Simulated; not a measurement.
N on the 1x1 (101) surface of anatase TiO2 (cut with top plane O), one in a 2x1 cell, energies for each (39.6 Å²). Energies are against ½ N2(g), without zero-point or thermal terms; each row is named by its start (#2, #3: further inequivalent places of a kind).

Host crystal: anatase TiO2, with a band gap (PBE, scalar-relativistic without spin-orbit coupling).

All values below come from PBE (plane waves to 420 eV, PAW).

Slab: 37 atoms, 9.4 Å thick at the start under the adsorbate (thin: gaps and levels are the slab's own); k 3x4x1, smearing 0.01 eV, dipole-corrected; 14 atoms held, the rest relaxed; each run with such symmetry as its start has; spin-polarised, no spin-orbit, no U, no dispersion correction.

A negative adsorption energy means that the adsorbate is more stable on the surface than in its reference. Starts that drift may end in the same place. Heights count from the host atoms within 0.3 Å of the top one. Moments of ungapped slabs depend on the mesh.

| starting site | E_ads (eV) | height (Å) | nearest host atom (Å) | bonded to | change of the vacuum step (eV) | lateral drift (Å) | moment (μB) |
|---|---|---|---|---|---|---|---|
| top O (the adsorbate paired with a surface O atom) | 4.38 | 1.09 | O 1.24 | O | 0.12 | 0.3 | 1.6 |
| top O #2 (the adsorbate paired with a surface O atom) | 3.77 | -0.07 | O 1.37 | O + 3 Ti | 0.10 | 0.1 | 1.0 |
| over Ti at depth 0.9 Å | 5.23 | 1.68 | Ti 2.76 | none (weak contact with Ti) | -0.18 | 1.0 | 3.0 |
| over Ti at depth 1.4 Å (the adsorbate paired with a surface O atom) | 3.59 | 0.60 | O 1.31 | O + Ti | 0.10 | 0.3 | 1.0 |
| hollow O-O-O over O at depth 4.4 Å (the adsorbate is not bonded to the surface) | 5.27 | 2.80 | O 3.42 | none within bonding distance | 0.06 | 0.3 | 3.0 |
| bridge O-O-O (span 3.8 Å) (the adsorbate is not bonded to the surface) | 5.27 | 2.78 | O 3.37 | none within bonding distance | 0.07 | 0.3 | 3.0 |
| bridge O-O (span 2.8 Å) | 5.23 | 1.69 | Ti 2.78 | none (weak contact with Ti) | -0.18 | 1.8 | 3.0 |
